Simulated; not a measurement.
Consider Ga2O3 in the corundum structure (space group R-3c, No. 167; a = 4.985 Å, c = 13.442 Å (hexagonal axes)). Axes: x lies along a and z along c of the hexagonal cell.

Method: r2SCAN, PAW, 500 eV (no spin-orbit coupling).

For the base:

- Band gap = 3.55 eV
- Electron mass = 0.25 mₑ (at Γ)
- Smallest direct gap = 3.81 eV

One thing is altered: the symmetric strain tensor [-0.0099 0.0008 0.0014; 0.0008 0.0022 -0.0014; 0.0014 -0.0014 -0.0263]; the atoms relax in the strained cell.

How does this affect the band gap, stress, electron mass, energy relative to the base and smallest direct gap?

The band gap rises by 0.344 eV to 3.90 eV; the stress (xx, yy, zz, yz, xz, xy; compression positive) amounts to (8.09, 5.05, 11.65, 0.51, -0.31, -0.23) GPa; the electron mass goes from 0.25 mₑ (at Γ) to 0.27 mₑ along z, 0.26 mₑ across (at Γ); the energy increases by 11 meV/atom; the smallest direct gap rises by 0.297 eV (3.81 eV → 4.10 eV).

Effective masses come from finite differences of ±0.01 Å⁻¹. No phonon test of stability was made.
